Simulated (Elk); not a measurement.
Input and output of a self-consistent single point for V₃Pt (Pm-3m, 4 atoms in the cell) (Elk).

Method: PBEsol, all-electron FP-LAPW, Elk's shipped species files, LAPW+lo basis in Elk.

The change in words: lattice scaled by 0.98. Reference geometry:
```xyz
4
Lattice="3.8107 0.0000 0.0000 0.0000 3.8107 0.0000 0.0000 0.0000 3.8107" Properties=species:S:1:pos:R:3 pbc="T T T"
V      1.9053     1.9053     0.0000
V      0.0000     1.9053     1.9053
V      1.9053     0.0000     1.9053
Pt     0.0000     0.0000     0.0000
```
Moments meant for the start (each program seeds them in its own way; μB, in the order of the atoms V V V Pt): 2.0 2.0 2.0 0.0.

Reference input (self-consistent single point, DFT, PBEsol, all-electron FP-LAPW, Elk's shipped species files, LAPW+lo basis): xctype = 22; spinpol = true; rgkmax = 8; stype = 0; swidth = 0.00499791 Ha; ngridk = 7 7 7; reducebf = 0.8; gmaxvr = 14 1/bohr; nxoapwlo = 1; rmtscf = 0.92; nempty = 8 per atom; bfcmt = [[0.0, 0.0, -0.5], [0.0, 0.0, -0.5], [0.0, 0.0, -0.5], [0.0, 0.0, 0.0]]. This run's input differs from it in these lines:

```diff
@@ -37,5 +37,5 @@
 avec
-    3.8106710000    0.0000000000    0.0000000000
-    0.0000000000    3.8106710000    0.0000000000
-    0.0000000000    0.0000000000    3.8106710000
+    3.7344580000    0.0000000000    0.0000000000
+    0.0000000000    3.7344580000    0.0000000000
+    0.0000000000    0.0000000000    3.7344580000
```

Output (repeated stretches shortened):

```
│ Self-consistent loop started │
│ Loop number : 1 │
 total energy                :     -21233.7511611
 total moment                :    3.189781341
│ Loop number : 2 │
 total energy                :     -21237.9389486
 total moment                :    3.189577233
RMS change in Kohn-Sham potential (target) :    2.150777483     (  0.1000000000E-05)
Absolute change in total energy (target)   :    4.187787449     (  0.1000000000E-03)
│ Loop number : 3 │
 total energy                :     -21228.3847610
 total moment                :    3.204600569
RMS change in Kohn-Sham potential (target) :    2.144808345     (  0.1000000000E-05)
   [... lines left out ...]
│ Loop number : 32 │
 total energy                :     -21286.7129998
 total moment                :   0.9229150562E-02
RMS change in Kohn-Sham potential (target) :   0.4824666159E-05 (  0.1000000000E-05)
Absolute change in total energy (target)   :   0.9020848665E-05 (  0.1000000000E-03)
│ Loop number : 33 │
 total energy                :     -21286.7129788
 total moment                :   0.2075610267E-03
RMS change in Kohn-Sham potential (target) :   0.3600589346E-06 (  0.1000000000E-05)
Absolute change in total energy (target)   :   0.1871444692E-04 (  0.1000000000E-03)
Convergence targets achieved

│ Loop number : 34 │

Energies :
 Fermi                       :     0.447807033784
 xc effective B-field        :    -0.611518037360E-08
 external B-field            :      0.00000000000
 total energy                :     -21286.7129341
 (external B-field energy excluded from total)

Density of states at Fermi energy :    169.0985669
 (states/Hartree/unit cell)

Estimated indirect band gap :   0.1123773504E-02
 from k-point      8 to k-point      8
Estimated direct band gap   :   0.1123773504E-02
 at k-point      8

Charges :
 core                        :    78.00000000
 valence                     :    69.00000000
 interstitial                :    6.027725513
 muffin-tins (core leakage)
  species :    1 (V)
   atom    1                 :    21.27351582     (  0.1007517625E-08)
   [... lines left out ...]

Moments :
 interstitial                :   0.1511256613E-03
 muffin-tins
  species :    1 (V)
   atom    1                 :   0.3046178343E-03
   atom    2                 :   0.3046178343E-03
   atom    3                 :   0.3046178343E-03
  species :    2 (Pt)
   atom    1                 :   0.2003749127E-04
 total in muffin-tins        :   0.9338909941E-03
 total moment                :   0.1085016655E-02

│ Self-consistent loop stopped │
```

The run converged in 34 iterations. The count includes the last loop, which Elk runs after its targets are met. Against the reference run the total energy rises by 3.7 meV/atom.

The starting cell comes from a database of computed structures (which also holds hypothetical and non-ambient phases and stackings), without a prior relaxation at this level. Its lattice was rescaled by a random factor within 2.5 % of one. For this run, on top of that: lattice scaled by 0.98. Spin-orbit coupling is off. The starting moments vanished: the run ended non-magnetic, which need not be the lowest state. Values depend on the basis (sphere radii, cutoffs, local orbitals), which need not be converged. The log's line on a gap gives a spacing of levels on this mesh, which the program prints for metals too.

Cost on one core of a shared machine: roughly 90 s.
